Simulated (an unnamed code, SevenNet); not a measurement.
For AlB2-type YGa2, the machine-learned potential SevenNet-0 (trained on PBE and PBE+U data) gives:

| Item | Value |
|---|---|
| lattice constant a | 4.218 Å |
| c axis length | 4.122 Å |

What does PBE-D3(BJ) (unnamed code, plane waves, PAW) give for the same quantities?


- lattice constant a: 4.184 Å (shrinks by 0.8 %)
- lattice parameter c: 4.021 Å (falls by 2.5 %)

Changes are worked out from the printed values.

Unless a cell is named, each level is at its own relaxed cell (SevenNet-0 21.18, PBE-D3(BJ) 20.32 Å³/atom).

The unnamed code's density-functional and Hartree–Fock values are scalar-relativistic unless marked +SOC, with PAW data made under PBE.
